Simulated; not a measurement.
Phonon-limited resistivity of In (I4/mmm) against temperature in μΩ·cm, PBEsol, DFPT electron-phonon coupling, linearised Boltzmann equation, harmonic crystal at a fixed cell. The cell relaxed to a tetragonal distortion of fcc that is compressed along c, whereas real indium is stretched along c, so these values belong to a hypothetical distortion of indium.

```json
[
 {"T": "50 K", "ρ": "1.12"},
 {"T": "77 K", "ρ": "___"},
 {"T": "100 K", "ρ": "2.6"},
 {"T": "150 K", "ρ": "4.1"},
 {"T": "200 K", "ρ": "5.5"},
 {"T": "250 K", "ρ": "___"},
 {"T": "273 K", "ρ": "___"},
 {"T": "300 K", "ρ": "8.3"}
]
```

Problem. Some entries are withheld; supply them.

Solution. 
- 77 K, ρ: 1.95
- 250 K, ρ: 6.9
- 273 K, ρ: 7.6

A metal at this level (no band gap). Only scattering by harmonic phonons is included (no impurities, grain boundaries, electron-electron scattering or thermal expansion). Spin-orbit coupling is left out. Phonons are Fourier-interpolated between the q points, because a fuller interpolation with the electrons' phonon self-energy met modes of imaginary frequency. This distortion may thus be dynamically unstable, and the error from its soft modes is unknown. The run warned that the eigensolver left some states short of its tolerance. Halving the electron mesh (24x24x24) moves the resistivity by up to 9 %. Smearing 0.20 eV; phonons on a 6x6x6 q mesh, which this run doesn't test and which matters most at low temperature.
